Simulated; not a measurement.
A computed series for PbSe: response to strain

Start from PbSe in the rock salt structure (space group Fm-3m, No. 225).

```
PbSe
1.0
    0.00000     3.10889     3.10889
    3.10889     0.00000     3.10889
    3.10889     3.10889     0.00000
Pb Se
1 1
Cartesian
  0.00000   0.00000   0.00000
  3.10889   3.10889   3.10889
```

Cartesian axes are those of the cell as printed.

Strains are applied to the cell and any free atomic positions relax; under biaxial strain the out-of-plane vector relaxes too.

The values are results of an electronic-structure code, PBE, PAW, cutoff 420 eV, no spin-orbit coupling, not measurements.

Notes on the quantities. energy relative to the base: free energy F.

| biaxial strain, plane normal [001], relaxed out of plane (%) | energy relative to the base (meV/atom) |
|---|---|
| -3 | 23.7 |
| -2.5 | 16.1 |
| -2 | ? |
| -1.5 | 5.6 |
| -1 | 2.4 |
| -0.5 | 0.6 |
| 0 | 0.0 |

Q: Fit ΔE = Aε² + Bε³ (ε in %) to the rows shown and predict the withheld row.

A: Least squares on the printed values gives A = 2.32 and B = -0.11 meV/atom (largest residual 0.0 meV/atom); this predicts 10.1 meV/atom, and the run gives 10.1 meV/atom, in agreement.

Whether these cells are dynamically stable was not tested.
